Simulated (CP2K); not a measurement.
# Short convergence ladders for CoSi₂ (I4mm, 3 atoms in the cell)

```yaml
crystal:
  lattice:
    - [3.77872, 0.00000, 0.00000]
    - [1.88936, 3.27247, 0.00000]
    - [1.88936, 1.09082, 3.08531]
  atoms:
    - { symbol: Co, position: [0.00936, 0.00936, 0.99064] }
    - { symbol: Si, position: [0.25000, 0.25000, 0.25000] }
    - { symbol: Si, position: [0.75000, 0.75000, 0.75000] }
```

Base method: CP2K 2026.2 with PBEsol, GPW, DZVP-MOLOPT-SR-GTH basis, GTH-PBE potentials (GTH_POTENTIALS).

Base settings: CUTOFF = 600 Ry; REL_CUTOFF = 50 Ry; SMEAR/METHOD = FERMI_DIRAC; ELECTRONIC_TEMPERATURE = 1160.45 K; KPOINTS/SCHEME = MONKHORST-PACK 4 4 4; GAMMA_CENTERED = T; XC_FUNCTIONAL = PBE:PBESOL; Co/BASIS_SET = DZVP-MOLOPT-SR-GTH; Co/POTENTIAL = GTH-PBE-q17; Si/BASIS_SET = DZVP-MOLOPT-SR-GTH.

Core times come from one kind of shared machine, to one figure; runs under 30 s give none.

**The setting basis**

Level: DFT PBEsol, GPW, GTH-PBE potentials. The two SR sets ran with the file GTH_POTENTIALS at 600 Ry, the other three with POTENTIAL_UZH at 650 Ry, so steps between these groups change more than the basis.

Moved along: CUTOFF, the potential file, Co/BASIS_SET, Si/BASIS_SET.

The second cell is the first with its lattice scaled by 0.98.

The mesh stays at the base's, so the ladder's end is converged at best in this setting alone.

The sets are ordered by size and need not be nested.

Only quantities that move along the ladder and can be compared are tabulated.

```tsv
basis (functions)	energy of the compressed cell less the first (meV/atom)	pressure (GPa)	largest difference of a force vector from the last step's (eV/Å)	core time / last (rough)
SZV-MOLOPT-SR-GTH (18)	153.97	25.53	0.050	0.2
DZVP-MOLOPT-PBE-GTH-q17; DZVP-MOLOPT-PBE-GTH-q4 (52)	16.75	-2.49	0.010	0.5
DZVP-MOLOPT-SR-GTH (52)	18.22	-2.01	0.005	0.4
TZVP-MOLOPT-PBE-GTH-q17; TZVP-MOLOPT-PBE-GTH-q4 (69)	18.75	-2.01	0.001	0.4
TZV2P-MOLOPT-PBE-GTH-q17; TZV2P-MOLOPT-PBE-GTH-q4 (100)	16.24	-2.54	0.000	1
```

Coarsest basis (functions) that holds the energy of the compressed cell less the first within 1 meV/atom: not settled: the last two steps still differ by 2.5 meV/atom, over half the tolerance, so the ladder does not show it.

Coarsest basis (functions) that holds the pressure within 1 GPa: not settled: the last two steps still differ by 0.52 GPa, over half the tolerance, so the ladder does not show it.

Coarsest basis (functions) that holds the forces within 0.02 eV/Å of the last step, with all finer ones: DZVP-MOLOPT-PBE-GTH-q17; DZVP-MOLOPT-PBE-GTH-q4 (52); the step before is off by 0.050 eV/Å.

**The relaxed cell against the cutoff**

On CoSi2 (Fm-3m, 3 atoms in the cell): atoms on their sites.

In this ladder: EPS_SCF = 1e-07; EXTRAPOLATION = USE_GUESS; MAX_FORCE = 0.00039; RMS_FORCE = 0.00026; EXTERNAL_PRESSURE = 0 GPa.

The mesh stays at the base's, so the ladder's end is converged at best in this setting alone.

Only quantities that move along the ladder and can be compared are tabulated.

| CUTOFF | relaxed volume (Å³/atom) | relaxation steps | core time / last (rough) |
|---|---|---|---|
| 300 Ry | 12.617 | 5 | 0.6 |
| 360 Ry | 12.598 | 9 | 1 |
| 420 Ry | 12.568 | 9 | 1 |
| 600 Ry | 12.566 | 13 | 2 |
| 900 Ry | 12.565 | 9 | 1 |

Coarsest CUTOFF that holds the relaxed volume within 0.025 Å³/atom of the last step, with all finer ones: 420 Ry; the step before is off by 0.033 Å³/atom.

At the lowest cutoff the cell relaxes to a volume 0.4 % larger than at the highest.

On the base run: the starting cell has typed, rounded lattice constants, without a prior relaxation at this level. Its lattice was rescaled by up to half a per cent. One atom was moved a little off its site on purpose. Spin polarisation is off. Values carry the incompleteness of an atom-centred basis. The potentials were made for another functional than the one used. Without a gap this mesh is coarse (it stands for a supercell whose shortest vector is 15 Å).
